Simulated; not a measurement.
The work function (top / bottom face where they differ) in a series of structures.

Cell A: a slab of AlNi (CsCl type, Pm-3m) cut along (110), 20 atoms, rectangular cell of 4.09 × 5.79 Å (23.7 Å²), symmetry Pmmm within 0.02 Å, 8.3 Å thick under 16 Å of vacuum, in-plane vectors held at the crystal's; planes from bottom to top: Al2Ni2 × 5; all atoms within 0.5 Å of the crystal's sites, so no reconstruction; spin state with PBE: no moments, k-point mesh 11×8×1.
```xyz
20
Lattice="4.0919 0.0000 0.0000 0.0000 5.7868 0.0000 0.0000 0.0000 24.1837" Properties=species:S:1:pos:R:3 pbc="T T T"
Al     3.0689     1.4467     7.9241
Ni     1.0230     0.0000     8.0932
Al     1.0230     1.4467    10.0353
Ni     3.0689     0.0000    10.0712
Al     3.0689     1.4467    12.0919
Ni     1.0230     0.0000    12.0919
Al     1.0230     1.4467    14.1484
Ni     3.0689     0.0000    14.1126
Al     3.0689     1.4467    16.2596
Ni     1.0230     0.0000    16.0906
Al     3.0689     4.3401     7.9241
Ni     1.0230     2.8934     8.0932
Al     1.0230     4.3401    10.0353
Ni     3.0689     2.8934    10.0712
Al     3.0689     4.3401    12.0919
Ni     1.0230     2.8934    12.0919
Al     1.0230     4.3401    14.1484
Ni     3.0689     2.8934    14.1126
Al     3.0689     4.3401    16.2596
Ni     1.0230     2.8934    16.0906
```

Cell B: a slab of AlNi (CsCl type, Pm-3m) cut along (110), 21 atoms, rectangular cell of 4.09 × 5.79 Å (23.7 Å²), symmetry Pmm2 within 0.02 Å, 9.4 Å thick under 16 Å of vacuum, in-plane vectors held at the crystal's; planes from bottom to top: Al2Ni2 × 5 | O; added, foreign or displaced atoms, above the top plane: O bound to 2 Al at 1.79 Å; spin state with PBE: no moments, k-point mesh 11×8×1.
```
CELL_PARAMETERS angstrom
      4.09187     0.00000     0.00000
      0.00000     5.78678     0.00000
      0.00000     0.00000    25.24611
ATOMIC_POSITIONS crystal
  Al 0.75000 0.24985 0.31358
  Ni 0.25000 0.00000 0.32029
  Al 0.25000 0.24971 0.39710
  Ni 0.75000 0.00000 0.39882
  Al 0.75000 0.25034 0.47902
  Ni 0.25000 0.00000 0.47866
  Al 0.25000 0.25264 0.55906
  Ni 0.75000 0.00000 0.55968
  Al 0.75000 0.23818 0.64759
  Ni 0.25000 0.00000 0.63458
  Al 0.75000 0.75015 0.31358
  Ni 0.25000 0.50000 0.32028
  Al 0.25000 0.75029 0.39710
  Ni 0.75000 0.50000 0.39856
  Al 0.75000 0.74966 0.47902
  Ni 0.25000 0.50000 0.47762
  Al 0.25000 0.74736 0.55906
  Ni 0.75000 0.50000 0.55978
  Al 0.75000 0.76182 0.64759
  Ni 0.25000 0.50000 0.63602
  O  0.75000 0.50000 0.68533
```

Computed with an electronic-structure code (plane waves, PAW), the program's default PAW set, cutoff 420 eV, 500 eV for r2SCAN. The structures are at rest with PBE, within the held lattices; other levels are single points on them. Neutral cells; Fermi-Dirac smearing of at most 0.10 eV in the solids, energies taken to zero width. The lattices are those relaxed with PBE, so at other levels the solids can be strained, which adds to the spread. Larger cells are relaxed from a start prepared with the learned potential CHGNet till forces fall under 0.03 eV/Å, which some starts already meet. The structures are the rest points that the relaxations reached, not proven lowest. The d electrons get no Hubbard U. A dipole correction across the vacuum lets the two faces have their own vacuum levels. A dispersion term ran beside these levels; it doesn't touch the electrons. Vacuum level less Fermi level; the slabs are metallic.

Task: What does r2SCAN give for the work function (top / bottom face where they differ) of each cell (eV)?

Result: 
```
system       r2SCAN
------  -----------
A              4.84
B       5.28 / 4.84
```

With r2SCAN the top face's value of B exceeds that of A by 0.44 eV.

Task: Does the picture change with the functional?

Result: 
```tsv
system	PBE
A	4.75
B	5.19 / 4.75
```

With PBE the top face's value of B exceeds that of A by 0.44 eV.

The program is a quantum-chemistry and plane-wave code.
